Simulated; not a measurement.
Ge (P4₃2₁2, No. 96, 12 atoms in the cell; start mp-137; another form than the element's usual one), treated with HSE06+SOC (PAW).

Settings: plane-wave cutoff 460 eV, 4×4×4 k mesh, Fermi–Dirac smearing 0.01 eV, PAW data made under PBE.

Cell (relaxed with PBEsol):

Ge has the tetragonal space group P4₃2₁2 (No. 96), Pearson symbol tP12. Lattice parameters: a = 5.9262 Å, b = 5.9262 Å, c = 6.9671 Å, α = 90.00°, β = 90.00°, γ = 90.00°. Ge1 on 4a is surrounded by 4 Ge at 2.484–2.493 Å. Ge2 on 8b is surrounded by 4 Ge at 2.484–2.511 Å. (Neighbours: up to the widest gap in distance over summed covalent radii, below 1.35, at either atom.)

**Question.** What does this level give for the band gap and Γ–Γ gap?

**Answer.** 
- band gap: 0.99 eV (direct)
- Γ–Γ gap: 2.20 eV

Note: cell and atoms aren't relaxed at this level (largest force component 0.15 eV/Å, pressure 0.5 GPa).

It cost about 4 core-hours (a rough figure) of CPU time.

A start named mp-… is a Materials Project structure, which need not be a measured phase.
